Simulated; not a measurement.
Substrate model: Ru(0001), 3x3 cell, 3 layers, lowest layer fixed; cell 8.1 x 8.1 Å at 60°; about 4 Å thick over the host's atoms, 9 atoms held. Calculation: PBE-D3(BJ) (plane waves to 420 eV, PAW). Sampling: 4x4x1 k points. The slab states were run without spin polarisation. Results hold for this slab, coverage and mesh. Each barrier is the saddle point's height over the relaxed start (climbing-image NEB, finished by a saddle search where needed); no vibrational corrections are included. The saddle order is not shown. The ends were relaxed from one prepared geometry each.

Elementary step: F adatom hops by one surface period along a (2.7 Å).

Only the F adatom and three of the top-layer Ru atoms are listed.

Start:

```
atom    x (Å)  y (Å)  z (Å)
------  -----  -----  -----
Ru(9)   6.750  7.011  5.143
Ru(18)  9.469  7.026  5.134
Ru(24)  8.096  4.678  5.143
F(a0)   6.747  5.454  6.817
```

End:

```csv
atom,x (Å),y (Å),z (Å)
Ru(9),6.730,7.026,5.135
Ru(18),9.449,7.011,5.143
Ru(24),8.102,4.678,5.143
F(a0),9.446,5.454,6.817
```

**Question.** Start and end are mirror images, and the top does not lie on the mirror plane, so the path has two equivalent tops. Give the geometry of the one nearer the start.

**Answer.** 
```
atom    x (Å)  y (Å)  z (Å)
------  -----  -----  -----
Ru(9)    6.75   7.01   5.15
Ru(18)   9.47   7.02   5.13
Ru(24)   8.09   4.68   5.15
F(a0)    7.77   6.04   6.85
```
It lies 0.08 eV over the start.

The end is a site equivalent to the start, so the reaction energy is zero.
